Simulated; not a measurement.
Base system: TaC in the rock salt structure (space group Fm-3m, No. 225; a = 4.476 Å). Axes: x, y, z lie along the cube axes.

Computed with PBE, PAW, 420 eV (scalar-relativistic without spin-orbit coupling).

For the base:

| Quantity | Result |
|---|---|
| Shortest interatomic distance | 2.238 Å |

The change: a free-standing slab of 6 layers (12 atoms, 2 a layer) is cut normal to the z axis, with 15 Å of vacuum and the in-plane cell held at bulk.

What happens to the excess energy per area of both faces?

The excess energy per area of both faces (slab less bulk energy over the cell's area: twice a surface energy) amounts to 2.9 J/m² (uncertain by up to 0.2 J/m²).

How does this affect the change of the spacing d23 from its bulk value of 2.238 Å?

The change of the spacing d23 from its bulk value of 2.238 Å is -0.6 %.

How does this affect the shortest interatomic distance?

The shortest interatomic distance drops by 0.159 Å, from 2.238 Å to 2.079 Å.

What does the calculation give for the change of the spacing d12 from its bulk value of 2.238 Å after the change?

The change of the spacing d12 from its bulk value of 2.238 Å comes out as -1.3 %.

Slab and bulk use different k-meshes, which limits the precision of the excess energy. No phonon test of stability was made. All final runs are without spin polarisation. An odd electron count without spin: TaC.
